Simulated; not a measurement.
Step 4 of a relaxation of a melt-quenched model of amorphous Si34 on silicon (001). It is a model cell: composition and starting density were chosen by hand.

```xyz
66
Lattice="7.7358 0.0000 0.0000 0.0000 7.7358 0.0000 0.0000 0.0000 23.5294" Properties=species:S:1:pos:R:3 pbc="T T T"
Si     7.4587     7.6769     0.3086
Si     7.7203     3.6842     0.2684
Si     3.5115     7.7262     0.0558
Si     3.6960     3.8648     0.1319
Si     7.6307     1.8348     1.6608
Si     7.6527     5.6948     1.5686
Si     3.6615     1.9047     1.4662
Si     3.7293     5.8073     1.4898
Si     1.8502     1.8715     2.9427
Si     1.8547     5.7611     2.9286
Si     5.6304     1.9021     2.8509
Si     5.6871     5.7642     2.8792
Si     1.9106     7.7039     4.2862
Si     1.8977     3.8081     4.2675
Si     5.7468     7.7283     4.2258
Si     5.7065     3.8119     4.2296
Si     7.6966     0.0158     5.5969
Si     7.6850     3.8067     5.5716
Si     3.8560    -0.0009     5.6160
Si     3.8363     3.8095     5.6317
Si     0.0152     1.9251     7.0273
Si     0.0208     5.7695     6.8526
Si     3.8997     1.8976     7.0406
Si     3.9068     5.7858     6.8916
Si     1.9750     1.9269     8.4107
Si     1.9695     5.7860     8.1760
Si     5.8436     1.9174     8.4358
Si     5.8671     5.7853     8.1976
Si     2.0370     7.6386     9.6357
Si     2.0390     3.9505     9.6534
Si     5.9661     7.6250     9.6776
Si     5.8493     3.9466     9.6649
Si     5.4565     6.7044    16.0662
Si     4.0758     6.6300    17.9916
Si     1.8764     6.1056    17.3577
Si     0.1570     6.8883    13.3740
Si     4.0572     0.2505    12.9693
Si     4.4498     2.5663    19.2856
Si     0.4378    -0.0064    18.4250
Si     6.0140     5.6531    21.4471
Si     1.1128     3.9462    18.2307
Si     0.0923     4.5548    10.8087
Si     5.0796     5.0003    19.3493
Si     1.4517     7.7249    22.2805
Si     2.1986     2.9346    20.0883
Si     5.5456     7.7204    22.4227
Si     7.3718     5.5917    19.0518
Si     0.6311     1.2323    20.4467
Si     3.9548     4.6291    10.9121
Si     5.7597     3.6393    22.5508
Si     6.1420     3.1854    13.7977
Si     3.8333     6.1200    14.3568
Si     0.6999     5.7779    21.2239
Si     4.0006     7.0616    10.8110
Si     4.2888     1.2119    17.2075
Si     2.5990     2.1171    13.5113
Si     0.4541     1.9603    16.9814
Si     0.1896     6.9609    10.9266
Si     0.2026     4.4800    13.1355
Si     6.1179     1.9530    15.8452
Si     6.2031     0.7723    13.7647
Si     3.9829     4.0182    13.2070
Si     1.7780     3.9195    22.2257
Si     1.8107     6.9153    15.1239
Si     6.0279     1.8387    21.0030
Si     2.3793     1.3847    15.7410
```

Computed with PBE, scalar-relativistic without spin-orbit coupling (plane waves to 420 eV, PAW). Sampling: a 2×2×1 Γ-centred mesh; Fermi-Dirac width 0.05 eV; no spin polarisation.

Q: Predict the force on each atom.

A: 
```
atom     Fx     Fy     Fz
----  -----  -----  -----
Si1    0.04  -0.01   0.00
Si2    0.01   0.02  -0.05
Si3    0.04   0.02  -0.01
Si4   -0.02   0.00  -0.02
Si5   -0.02  -0.06   0.01
Si6   -0.05  -0.05  -0.03
Si7   -0.01   0.02  -0.06
Si8   -0.01   0.01  -0.03
Si9    0.02   0.01   0.00
Si10   0.03   0.00  -0.02
Si11  -0.04   0.02   0.00
Si12   0.04   0.00  -0.01
Si13  -0.02  -0.02   0.01
Si14   0.00   0.00   0.00
Si15   0.00  -0.01  -0.03
Si16  -0.01   0.01  -0.02
Si17   0.01   0.00  -0.01
Si18  -0.02  -0.01  -0.02
Si19   0.02  -0.01  -0.01
Si20   0.00  -0.01   0.02
Si21  -0.02   0.02   0.00
Si22   0.01   0.00  -0.04
Si23   0.00   0.00   0.01
Si24   0.03  -0.02   0.03
Si25  -0.02   0.00  -0.01
Si26  -0.03  -0.01   0.01
Si27   0.02  -0.03   0.00
Si28  -0.01   0.00   0.04
Si29   0.00  -0.06   0.03
Si30  -0.02   0.06   0.05
Si31   0.01  -0.08   0.06
Si32   0.03   0.08   0.06
Si33   0.38  -0.07  -0.51
Si34  -0.11   0.22  -0.25
Si35  -0.03  -0.08   0.11
Si36   0.01  -0.07   0.12
Si37  -0.05   0.06  -0.12
Si38   0.01   0.22   0.15
Si39   0.09   0.11   0.08
Si40   0.03   0.02  -0.03
Si41  -0.07   0.15  -0.10
Si42  -0.13  -0.01  -0.06
Si43   0.08  -0.05   0.00
Si44  -0.05   0.00  -0.02
Si45  -0.02  -0.03  -0.06
Si46  -0.08   0.00  -0.08
Si47   0.01  -0.17  -0.06
Si48   0.03  -0.03  -0.09
Si49  -0.01   0.01  -0.01
Si50  -0.04  -0.05  -0.04
Si51  -0.33   0.00  -0.07
Si52   0.09  -0.08   0.03
Si53   0.07  -0.03  -0.03
Si54   0.03   0.03   0.00
Si55  -0.14   0.37   0.46
Si56  -0.16   0.27   0.08
Si57   0.03  -0.07   0.01
Si58  -0.03   0.01   0.04
Si59   0.29  -0.27   0.27
Si60  -0.10  -0.27   0.32
Si61  -0.04  -0.06  -0.15
Si62   0.25  -0.14   0.17
Si63   0.02   0.11  -0.10
Si64  -0.09  -0.03   0.09
Si65   0.02   0.02  -0.13
Si66   0.00   0.04   0.00
```
(forces in eV/Å)
